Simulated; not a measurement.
Defect: interstitial Cu in MgS (Fm-3m), charge state +1. Level of theory: PBE, PAW (plane waves to 420 eV).

Settings: 64 host sites, the relaxed PBE lattice, the Γ point alone, smearing 0.01 eV, spin-restricted, no image-charge correction. Static, classical nuclei. The charge state is imposed; whether it is stable for some Fermi level was not computed. Sites that were not tried may lie lower.

Barriers: single points on a 2×2×2 k-point mesh shifted by half a step at the bands' geometries.

The only route run: a direct jump of one Cu atom; the atom moves 2.61 Å along (0.50, 0.00, 0.00) of the unit cell; the moving atom starts with neighbours 4 Mg at 2.57; 4 S at 2.30 Å and ends with 4 Mg at 2.57; 4 S at 2.30 Å. Its barrier is 1.14 eV. The program found a first-order saddle point. The defect has 6 equivalent sites to jump to, 2.61 Å away. Attempt frequency: take 10 THz as a typical guess.

Q: Estimate the defect's diffusion coefficient at 600 K, how far it wanders in 1 min, and how much an error of 0.1 eV in the barrier would matter.

A: kT = 0.0517 eV, so each jump happens at Γ = ν exp(−E/kT) = 1.0e13 × exp(−22.05) ≈ 2.7e+03 s⁻¹. For uncorrelated jumps in a cubic host D = z λ² Γ / 6 = 6 × (2.61e-8 cm)² × 2.7e+03 / 6 ≈ 1.8e-12 cm²/s. The root-mean-square distance is √(6Dt) ≈ 300 nm. An error of 0.1 eV changes D by a factor exp(0.1/kT) ≈ 6.9, and the distance by its square root. This is the isolated defect's own diffusivity; trapping, its concentration and zero-point motion are left out.
